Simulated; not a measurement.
Base system: SnTe in the rock salt structure (space group Fm-3m, No. 225; a = 6.3697 Å).

Method: r2SCAN (plane waves to 500 eV, PAW, no spin-orbit coupling).

Before the change:

The band gap is 0.13 eV and the gap character is direct at L.

The change: an isotropic linear strain of +1.00 %, atoms relaxed at fixed cell.

**Question.** What happens to the band gap, energy relative to the base and gap character?

**Answer.** The band gap goes up by 0.09 eV to 0.22 eV; the energy goes up by 3.9 meV/atom; the gap character is still direct at L.

Spin-orbit coupling, missing from these runs, can reverse this trend: rock salt SnTe is a topological crystalline insulator with inverted band edges at L, and expansion first narrows such an inverted gap. Whether these cells are dynamically stable was not tested. The zero or small gap of SnTe can change with the level of theory.

The program is a code for electronic structure.
